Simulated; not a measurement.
# Bulk modulus of SnSeS (P3m1, No. 156, 3 atoms in the cell; start mp-1218912) at several levels of theory

No measured value is used here. The crystal is a stack of layers held together largely by van der Waals forces, and no level here has a dispersion correction, so the spacing between layers and the bulk modulus depend strongly on the functional.

```csv
level (code),value (GPa),cell (Å³/atom)
LDA,29.6,23.11
PBE,2.69,28.82
PBEsol,…,24.58
r²SCAN,12.6,26.07
```

Problem. Some entries are withheld; supply them.

Solution. 
- PBEsol, value (GPa): 14.5

LDA, PBE, PBEsol, r²SCAN: the bulk modulus is −V dP/dV from two relaxed cells at ±2 % in volume. LDA, PBE, PBEsol, r²SCAN: the relaxation could not lower the start's symmetry, so the cell can be a saddle point above a distorted one. Each level is taken at its own relaxed cell. Cutoffs differ between the levels. The program's density-functional and Hartree–Fock values are scalar-relativistic unless marked +SOC, with PAW data made under PBE.

A start named mp-… is a Materials Project structure, which need not be a measured phase.
